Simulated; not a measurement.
Consider CaO in the rock salt structure (space group Fm-3m, No. 225).

```xyz
2
Lattice="0.0000 2.4154 2.4154 2.4154 0.0000 2.4154 2.4154 2.4154 0.0000" Properties=species:S:1:pos:R:3 pbc="T T T"
O      0.0000     0.0000     0.0000
Ca     2.4154     2.4154     2.4154
```

Cartesian axes are those of the cell as printed.

All numbers come from PBE (PAW, spin-orbit coupling left out), earlier PAW set.

Strains are applied to the cell and any free atomic positions relax; under biaxial strain the out-of-plane vector relaxes too.

One change was made to it. Results:

```tsv
quantity	base	after
band gap	3.66 eV	3.64 eV
electron mass	1.4 mₑ along k, 0.44 mₑ across (at X)	1.4 mₑ along k, 0.44 mₑ across (at T)
```

Problem. Which of these changes matches the shifts?
(A) isotropic strain +4.80 %
(B) biaxial strain +1.54 %, plane normal [110], relaxed out of plane
(C) biaxial strain +0.50 %, plane normal [110], relaxed out of plane

Solution. C, biaxial strain +0.50 %, plane normal [110], relaxed out of plane. For comparison, the band gap in the other runs: isotropic strain +4.80 % gives 3.57 eV; biaxial strain +1.54 %, plane normal [110], relaxed out of plane gives 3.60 eV.

A biaxial case was relaxed in a doubled cell and then solved in the primitive one. Masses are band curvatures over ±0.01 Å⁻¹ around the edge. Along k means along the line from Γ to the band edge. Whether these cells are dynamically stable was not tested.
